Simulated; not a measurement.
GaN (Cmc2_1), PBE with spin-orbit coupling, rigid bands: Condition of this run: uniaxial stress along a of -8 GPa (compression positive) (the target of the relaxation). band gap 1.77 eV, N_c = 1.73e18 cm⁻³ and N_v = 3.89e19 cm⁻³ at 300 K, conductivity masses along x (a = (3.28, 0.00, 0.00) Å; b = (-1.64, 2.73, 0.00) Å; c = (0.00, 0.00, 5.16) Å) of 0.179 mₑ (electrons) and 1.89 mₑ (holes). Take k_BT = 0.02585 eV.

**Question.** What thermal injection velocity √(2k_BT/πm) limits a ballistic channel along the direction named?

**Answer.** 1.27e7 cm/s for electrons and 3.91e6 cm/s for holes, a ratio of √(m_h/m_e) = 3.25, for dilute carriers.

**Question.** Find the intrinsic carrier density and the intrinsic Fermi level.

**Answer.** n_i = √(N_c N_v) exp(−E_g/2k_BT) = 8.20e18 × exp(−34.23) = 1.1e4 cm⁻³. The level lies (k_BT/2) ln(N_v/N_c) = 40 meV from mid-gap (positive towards the conduction band). Each 0.1 eV added to the gap lowers n_i by a factor of 6.9.

**Question.** What built-in voltage has an abrupt junction with N_A = 1e16 and N_D = 1e17 cm⁻³, all dopants ionised?

**Answer.** V_bi = E_g/e − (k_BT/e) ln(N_c N_v/(N_A N_D)) = 1.77 − 0.02585 × 11.12 = 1.48 V. It follows the computed gap one for one.

Rigid, parabolic bands with the computed gap; masses take one relaxation time for all states. Geometry: cell and atoms relaxed with PBEsol.
